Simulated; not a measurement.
System: rock-salt ZrN. Method: r²SCAN (PAW).

A relaxed, unreconstructed slab of the (110) face has 16 atoms, two equal faces of 14.872 Å² each and an energy of -36664.5000 eV. A bulk cell of 4 atoms with the same orientation and in-plane k mesh has -9167.4419 eV. Energies are extrapolated to zero smearing.

Settings: plane-wave cutoff 500 eV, 10×14×1 k mesh (along the axes of the cell as run), Fermi–Dirac smearing 0.05 eV, scalar-relativistic PAW data made under PBE.

Worked out: γ = (E_slab − N E_bulk per atom)/2A = [-36664.5000 − 16 × (-9167.4419/4)]/(2 × 14.872) = 0.1771 eV/Å². With 16.022 J/m² per eV/Å² this is 2.84 J/m², or 2.63 eV per surface cell and face.

Note: the run warned of electron density left in the vacuum.

The program is a quantum-chemistry and plane-wave code.
